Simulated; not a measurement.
A bare Mo wire along [110], 15 atoms a period, off equilibrium:

```xyz
15
Lattice="15.5000 0.0000 0.0000 0.0000 17.5000 0.0000 0.0000 0.0000 4.4689" Properties=species:S:1:pos:R:3 pbc="T T T"
Mo     5.5155     5.5900     2.2345
Mo     5.5155     7.1700     0.0000
Mo     5.5155     8.7500     2.2345
Mo     5.5155    10.3300     0.0000
Mo     5.5155    11.9100     2.2345
Mo     7.7500     5.5900     0.0000
Mo     7.7500     7.1700     2.2345
Mo     7.7500     8.7500     0.0000
Mo     7.7500    10.3300     2.2345
Mo     7.7500    11.9100     0.0000
Mo     9.9845     5.5900     2.2345
Mo     9.9845     7.1700     4.4689
Mo     9.9845     8.7500     2.2345
Mo     9.9845    10.3300     4.4689
Mo     9.9845    11.9100     2.2345
```

Level of theory: PBE (plane waves to 420 eV, PAW). Mesh 1×1×14. No spin polarisation, so a magnetic state wasn't tested. Isolated but for its images some 11 Å away. An idealised model, cut from the bulk lattice. Values not marked SOC lack spin–orbit coupling. Fermi–Dirac width 0.05 eV.

Q: What forces act on the atoms (eV/Å, in the order given)?

A: 
```csv
atom,Fx,Fy,Fz
Mo1,1.858,2.556,0.000
Mo2,0.821,-0.908,0.000
Mo3,0.616,0.000,0.000
Mo4,0.821,0.908,0.000
Mo5,1.858,-2.556,0.000
Mo6,0.000,2.059,0.000
Mo7,0.000,-2.067,0.000
Mo8,0.000,0.000,0.000
Mo9,0.000,2.067,0.000
Mo10,0.000,-2.059,0.000
Mo11,-1.858,2.556,0.000
Mo12,-0.821,-0.908,0.000
Mo13,-0.616,0.000,0.000
Mo14,-0.821,0.908,0.000
Mo15,-1.858,-2.556,0.000
```
